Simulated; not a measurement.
Starting geometry of a relaxation of a model of amorphous Si21O42 on 4H silicon carbide (0001), as a machine-learned potential (CHGNet) left it. It is a model cell: composition and starting density were chosen by hand.

```xyz
159
Lattice="9.2823 0.0000 0.0000 0.0000 10.7182 0.0000 0.0000 0.0000 20.6014" Properties=species:S:1:pos:R:3 pbc="T T T"
C      0.0882     1.8135     0.4131
C      1.6307     4.4086     0.4645
C      9.2023     7.1903     0.5557
C      1.4212     9.7943     0.1696
C      3.2778     1.6013     0.1912
C      4.6895     4.4363     0.5782
C      2.9180     7.0148     0.2014
C      4.5012     9.8000     0.3652
C      6.3195     1.7518     0.3290
C      7.7622     4.5608     0.2904
C      6.2148     7.1378     0.1182
C      7.6006    10.0201     0.0914
C      9.2397    10.7103     2.7785
C      1.6201     2.6687     2.7999
C      0.0274     5.3445     2.8825
C      1.5629     8.0654     2.8404
C      3.0365    10.7005     2.8930
C      4.6703     2.6496     2.8151
C      3.1023     5.4038     2.9423
C      4.6276     8.0198     2.6832
C      6.1658    10.7160     2.8834
C      7.7513     2.7116     2.8197
C      6.2414     5.4112     2.8609
C      7.6940     8.1039     2.7543
C      1.5340     0.9064     5.3563
C      0.0048     3.5847     5.3540
C      1.5590     6.2820     5.4014
C      0.0052     8.9708     5.3266
C      4.6356     0.9002     5.3750
C      3.1256     3.6118     5.3470
C      4.6672     6.2926     5.3751
C      3.1018     8.9338     5.3672
C      7.7233     0.9106     5.3859
C      6.2292     3.5921     5.3404
C      7.7648     6.2911     5.3328
C      6.1659     8.9531     5.3469
C      9.2791     0.0425     7.9503
C      1.5732     2.7480     7.8149
C      0.0373     5.3996     7.9033
C      1.5379     8.0807     7.9131
C      3.0842     0.0121     7.8996
C      4.6896     2.7414     7.8286
C      3.1225     5.4444     7.9637
C      4.6248     8.0878     7.9621
C      6.1561     0.0175     7.9902
C      7.7740     2.6779     7.9939
C      6.2093     5.4092     7.8628
C      7.7361     8.0816     7.8123
Si     9.2007     0.0522     0.8394
Si     1.6896     2.5243     0.8645
Si     0.0300     5.4294     1.0051
Si     1.4682     8.0176     0.9247
Si     2.9376    10.6292     1.0559
Si     4.7289     2.6555     0.8786
Si     3.2029     5.3497     1.0912
Si     4.5476     7.9580     0.7205
Si     6.0844    10.6770     1.0443
Si     7.8514     2.7065     0.8951
Si     6.1528     5.4043     0.9777
Si     7.6863     8.1871     0.8155
Si     1.4844     0.8988     3.4490
Si     0.0463     3.5454     3.4373
Si     1.5491     6.2913     3.5056
Si     9.2654     8.9442     3.4097
Si     4.6106     0.8962     3.4775
Si     3.1423     3.5749     3.4487
Si     4.6774     6.2961     3.4711
Si     3.1233     8.8964     3.4550
Si     7.7282     0.9184     3.4576
Si     6.2033     3.5943     3.4243
Si     7.7759     6.3256     3.4261
Si     6.1405     8.9120     3.4319
Si     9.2740     0.0239     6.0022
Si     1.5691     2.7079     5.9178
Si     0.0065     5.3753     5.9670
Si     1.5413     8.0733     5.9965
Si     3.0847     0.0052     5.9705
Si     4.6740     2.7058     5.9250
Si     3.1188     5.4024     6.0156
Si     4.6397     8.0679     6.0314
Si     6.1756     0.0093     6.0319
Si     7.7551     2.6950     6.0181
Si     6.2252     5.3861     5.9349
Si     7.7374     8.0786     5.9307
Si     0.1279     1.8203     8.5342
Si     1.5941     4.5182     8.4680
Si     9.2651     7.1957     8.4628
Si     1.5234     9.8615     8.5087
Si     3.1248     1.8310     8.2950
Si     4.6698     4.5290     8.4351
Si     3.0689     7.2378     8.6146
Si     4.5852     9.8527     8.6248
Si     6.1671     1.8054     8.5040
Si     7.7607     4.5062     8.4303
Si     6.1999     7.1985     8.4491
Si     7.7263     9.8422     8.4952
Si     7.1043     6.5193    19.1781
Si     7.7204     8.0272    10.6743
Si     4.8205     2.9541    10.8576
Si     5.0395     3.1620    15.8993
Si     0.5503    10.6376    16.1822
Si     1.6556     2.8924    10.9095
Si     2.3510     6.1294    19.1876
Si     2.9049     9.0588    10.8783
Si     1.5981     9.6996    18.9106
Si     9.0073     3.5258    14.6895
Si     7.5863     1.6578    16.6505
Si     0.4042     7.2263    17.7515
Si     4.9468     8.1028    15.4590
Si     9.1140     6.7363    14.7288
Si     4.0831     0.2852    19.6011
Si     6.9363     0.7109    19.4939
Si     7.1437     7.0312    13.4913
Si     2.5547     9.7716    14.0377
Si     6.4223     4.0569    13.3031
Si     2.2927     1.8671    14.9261
Si     4.8075     5.7837    17.3007
O      0.4992    10.1118    17.7346
O      4.4237     6.5967    15.9277
O      5.7230     4.0879    14.7604
O      7.7725     1.4374    18.2614
O      8.3176     7.4541    18.5836
O      6.0138     1.8863    16.2266
O      7.7197     9.5848    10.1609
O      5.4731     0.4254    18.7409
O      4.7573     4.3966    10.1137
O      3.5686     2.7262    15.3908
O      1.6235     9.8141    10.1841
O      8.2849     0.3867    15.8505
O      1.9248     4.5529    19.7545
O      4.8527     4.1568    17.1613
O      2.9963    10.4429    18.4946
O      2.9845     7.5115    10.3020
O      0.0589     7.4836    16.1898
O      0.5796     1.8767    10.1855
O      0.0172     5.1007    14.9095
O      1.1787     5.8294    17.9953
O      3.7618     6.1471    18.4367
O      2.8542     0.6771    13.9350
O      7.6840     7.9961    12.2883
O      4.2757     9.8051    10.3126
O      6.3851     7.2473    10.1129
O      5.8631     7.8255    14.1196
O      6.6249     5.5979    12.8204
O      8.4283     2.9707    16.1190
O      5.8483     1.9002    10.1637
O      7.6820     4.9227    19.5198
O      3.2537     2.3074    10.7923
O      6.2582     6.2976    17.8061
O      1.6688     8.0967    18.4451
O      9.0639     7.2554    10.1314
O      1.6304     4.3413    10.1483
O      1.5729     1.2056    16.2274
O      7.8843     3.3091    13.4912
O      1.1266     9.7090    14.9174
O      1.1265     2.7924    14.2216
O      5.3825     3.2009    12.3686
O      3.6320     8.9300    14.9133
O      2.6271     9.1785    12.5058
```

Level of theory: PBE, scalar-relativistic without spin-orbit coupling (plane waves to 420 eV, PAW). Sampling: a 2×1×1 Γ-centred mesh; Fermi-Dirac width 0.05 eV; no spin polarisation. The cell may change along c alone.

Neighbours within C-C 1.78 Å, C-Si 2.19 Å, C-O 1.70 Å, Si-Si 2.60 Å, Si-O 1.90 Å, O-O 1.58 Å count as bonded. Two cations that share two anions don't count as bonded, nor two that share one unless they lie closer than C-C 1.63 Å, C-Si 2.00 Å, Si-Si 2.38 Å.

### Question
What does the relaxation do?

### Answer
The energy falls by 22 meV/atom in 20 steps, and the largest force component goes from 1.97 to 0.022 eV/Å. Self-consistency was reached. The volume changes by -0.0 %, to 2049.0 Å³ (the energy change holds a step of up to some meV/atom where a fresh plane-wave basis is taken at the new cell). Stress components of up to 1.2 GPa stay. Mean coordination at one set of cut-offs (metal atoms count anions alone where O, N, F or Cl are present; crystal and film together): C 3.94 to 3.94, Si 3.99 to 3.99, O 2.00 to 2.00. A later run seeded with moments kept them and lay lower, so this end isn't the lowest state found.

### Question
Which 12 atoms move most, and how (Å, apart from the cell's own change and a common shift)?

### Answer

| atom | dx | dy | dz |
|---|---|---|---|
| Si110 | -0.70 | -0.14 | 0.40 |
| Si102 | -0.60 | 0.16 | 0.30 |
| O148 | 0.26 | -0.22 | -0.52 |
| O143 | -0.31 | -0.09 | -0.46 |
| O135 | -0.41 | 0.14 | 0.02 |
| O138 | -0.19 | 0.18 | -0.29 |
| O146 | 0.32 | 0.09 | -0.02 |
| O130 | 0.30 | -0.04 | -0.09 |
| O137 | -0.22 | 0.07 | 0.22 |
| Si113 | -0.23 | -0.05 | -0.20 |
| O127 | 0.10 | -0.10 | -0.26 |
| Si89 | 0.09 | 0.03 | 0.28 |
